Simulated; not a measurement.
## GaN in the rock salt structure (space group Fm-3m, No. 225; a model cell)

GaN is taken in the cubic space group Fm-3m (No. 225), the rock salt structure, Pearson symbol cF8. Conventional cell: a = b = c = 4.2195 Å, α = β = γ = 90.00°. Ga on 4b is surrounded by 6 N at 2.110 Å (octahedral). N on 4a is coordinated by 6 Ga at 2.110 Å (octahedral). (Neighbours: up to the widest gap in distance over summed covalent radii, below 1.35, at either atom; cation-cation and far metal-metal contacts left out.)
(The calculation used a cell of 2 atoms; values per cell refer to that cell.)

The values are results of DFT with PBEsol, PAW potentials and a 420 eV plane-wave cutoff, spin-orbit coupling left out, not measurements. Settings: 13×13×13 k-points, 0.05 eV Fermi–Dirac smearing.

The volume per atom comes out as 9.39 Å³ and the density is 7.40 g/cm³. The band gap is 0.54 eV, indirect, K–Γ (52 % along) → X and the electron mass is 0.47 mₑ along k, 0.18 mₑ across. The lowest conduction-band minima above the VBM comes out as X along ⟨100⟩ 0.54 eV and the total energy is -2060.995 eV/atom (σ→0; compares only within this code and set-up).

Masses are band curvatures over ±0.01 Å⁻¹ around the edge. Along k means along the line from Γ to the band edge. No phonon test of stability was made. The base started in Pnma and relaxed to Fm-3m at this level. This is not the structure that GaN has at room temperature and ambient pressure.
